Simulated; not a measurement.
The parent structure is YN in the rock salt structure (space group Fm-3m, No. 225; a = 4.896 Å). Axes: x, y, z lie along the cube axes.

Level of theory: plane-wave PAW DFT at the r2SCAN level (unnamed code 500 eV), no SOC.

Small strains at fixed cell, atoms relaxed; stresses less that of the base, compression positive, in the order xx, yy, zz, yz, xz, xy:

```json
[
 {"strain tensor components (%)": "0.00, 0.00, -1.10, 0.00, 0.00, 0.00", "stress (GPa)": "0.97, 0.97, 3.95, 0.00, 0.00, 0.00"},
 {"strain tensor components (%)": "0.73, 0.73, 0.73, 0.00, 0.00, 0.00", "stress (GPa)": "-3.53, -3.53, -3.53, 0.00, 0.00, 0.00"},
 {"strain tensor components (%)": "0.00, 0.00, 0.00, 0.00, 0.00, -0.90", "stress (GPa)": "0.02, 0.02, -0.03, 0.00, 0.00, 2.37"}
]
```

Task: Extract the cubic elastic constants and what follows from them, and test mechanical stability.

Result: With σ_ii = C11 ε_ii + C12 (tr ε − ε_ii) and σ_ij = 2 C44 ε_ij (tension positive), least squares gives C11 ≈ 345 GPa, C12 ≈ 75 GPa and C44 ≈ 132 GPa (each strain was run with one sign only, so finite-strain terms don't cancel and leave residuals up to 0.2 GPa; C12 is the least certain and can be off by well over a few per cent). Then B = (C11 + 2 C12)/3 ≈ 165 GPa, C′ = (C11 − C12)/2 ≈ 135 GPa and the Zener ratio C44/C′ ≈ 1.0. The Born criteria for a cubic crystal are met. Phonon stability is a separate test, not made here.

No phonon test of stability was made.
